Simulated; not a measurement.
Cost and result by functional for the surface energy of the (110) surface of CoSi in its 1x1 cell (cut with top plane Si, bottom plane Si), outermost plane spacing 0.58 Å in the ideal cut, in the program (plane waves, PAW). Single points on the PBE structure, on one kind of machine; costs are rough ratios of the slab run's core time (references not counted) to the cheapest single point. r2SCAN's cost holds its higher cutoff (500 against 420 eV). Differences are taken against r2SCAN for comparison alone: no measured value is at hand, so the table doesn't rank accuracy.

Model: 32-atom slab, Co16Si16, 12.1 Å thick at the start, 9x6x1 mesh, Fermi-Dirac 0.1 eV, dipole correction, all atoms relaxed; start symmetry kept, larger cells not searched; no spin (magnetic order not tried), no spin-orbit, no U. These notes are the PBE run's.

| functional | relative cost | surface energy (J/m²) | less r2SCAN (J/m²) |
|---|---|---|---|
| RPBE | 1 | 1.77 | -0.40 |
| PBEsol | 2 | 2.37 | 0.19 |
| LDA | 2 | 2.48 | 0.31 |
| r2SCAN | 2 | 2.17 | 0.00 |
| PBE (the relaxed run's value) | – | 1.97 | -0.20 |

The values span 0.72 J/m², while the single points' costs differ by a factor of roughly 2. Differences are of unrounded values.

The program is a quantum-chemistry and plane-wave code.
